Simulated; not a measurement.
## Hypothetical P6_3mc GeSe: response to strain

Take GeSe (space group P6_3mc, No. 186; a = 4.7103 Å, c = 5.6848 Å; a hypothetical phase, not in the database extracts checked) as the base. Axes: x lies along a and z along c of the hexagonal cell.

Strains are applied to the cell and any free atomic positions relax; under biaxial strain the out-of-plane vector relaxes too.

Method: PBEsol (plane waves to 420 eV, PAW, scalar-relativistic without spin-orbit coupling), earlier PAW set.

Notes on the quantities. pressure: mean of the normal stresses, compression positive.

```csv
change,pressure,volume per atom,smallest direct gap
base,-0.01 GPa,27.31 Å³,0.89 eV
"biaxial strain +2.46 %, plane normal [001], relaxed out of plane",-1.79 GPa,28.60 Å³,1.09 eV
isotropic strain −5.48 %,9.8 GPa,23.06 Å³,–
isotropic strain +0.38 %,-0.44 GPa,27.62 Å³,0.96 eV
isotropic strain +2.18 %,-2.22 GPa,29.13 Å³,1.26 eV
isotropic strain +3.50 %,-3.22 GPa,30.28 Å³,1.45 eV
isotropic strain +3.72 %,-3.36 GPa,30.47 Å³,1.48 eV
isotropic strain +5.03 %,-4.10 GPa,31.64 Å³,1.64 eV
uniaxial strain ε_xx = +1.34 %,-0.58 GPa,27.67 Å³,0.96 eV
uniaxial strain ε_zz = −1.63 %,0.56 GPa,26.86 Å³,0.75 eV
```

At isotropic strain −5.48 % the atoms relaxed into flat layers of Ge and Se (space group P6_3/mmc), so that gapless row no longer has the wurtzite structure of the base. The mesh was chosen for an insulator and is coarse for the gapless case. No phonon test of stability was made. All final runs are without spin polarisation.

The program is a code for electronic structure.
